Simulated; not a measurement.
BeSe under load (space group I-4m2), r2SCAN with spin-orbit coupling, rigid bands. Condition of this run: uniaxial stress zz = 1 GPa (compression positive) (the target of the relaxation). Band gap 2.89 eV, N_c = 6.89e18 cm⁻³ and N_v = 1.24e19 cm⁻³ at 300 K, conductivity masses along x (a = (0.00, 2.59, 2.56) Å; b = (2.59, 0.00, 2.56) Å; c = (2.59, 2.59, 0.00) Å) of 0.284 mₑ (electrons) and 0.619 mₑ (holes). Take k_BT = 0.02585 eV.

Q: A film of it is 5 nm thick, with its normal along the direction named. Estimate the confinement energies in an infinite well.

A: ħ²π²/(2m t²) = 0.376 eV·nm²/(m/mₑ × t²) gives 53.0 meV for electrons and 24.3 meV for holes, so the gap would widen to about 2.97 eV. Finite barriers and nonparabolic bands lower this, and with several valleys or bands the heaviest mass along the normal sets the lowest level, not this average.

Q: What thermal injection velocity √(2k_BT/πm) limits a ballistic channel along the direction named?

A: 1.01e7 cm/s for electrons and 6.84e6 cm/s for holes, a ratio of √(m_h/m_e) = 1.48, for dilute carriers.

Q: Find the intrinsic carrier density and the intrinsic Fermi level.

A: n_i = √(N_c N_v) exp(−E_g/2k_BT) = 9.24e18 × exp(−55.90) = 4.9e-6 cm⁻³. The level lies (k_BT/2) ln(N_v/N_c) = 8 meV from mid-gap (positive towards the conduction band). Each 0.1 eV added to the gap lowers n_i by a factor of 6.9.

Rigid bands with the computed gap; masses take one relaxation time for all states.
